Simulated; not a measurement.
## A computed series for BAsO4: response to strain

Start from BAsO₄ (space group I-4, No. 82; a = 4.511 Å, c = 6.799 Å). Axes: x, y, z lie along a, b, c of the conventional cell.

Strains are applied to the cell and any free atomic positions relax; under stress the whole cell relaxes.

The values are results of DFT with PBEsol, PAW potentials and a 420 eV plane-wave cutoff, spin-orbit coupling left out, not measurements.

Notes on the quantities. energy relative to the base: free energy F.

```tsv
case	gap character	volume per atom	band gap	energy relative to the base	smallest direct gap
base	–	11.53 Å³	4.59 eV	0 meV/atom	5.06 eV
uniaxial strain ε_xx = +0.13 %	indirect, L₂ → Γ	11.54 Å³	4.59 eV	0.0 meV/atom	5.06 eV
uniaxial stress, 1 GPa compression along x	indirect, L₂ → Γ	11.43 Å³	4.60 eV	+0.4 meV/atom	5.06 eV
tensor shear ε_xz = +0.73 %	indirect, Y → Γ	11.53 Å³	4.58 eV	+0.4 meV/atom	5.05 eV
```

Stability under load was not tested beyond the relaxation. k-point labels follow each cell's own Brillouin zone.
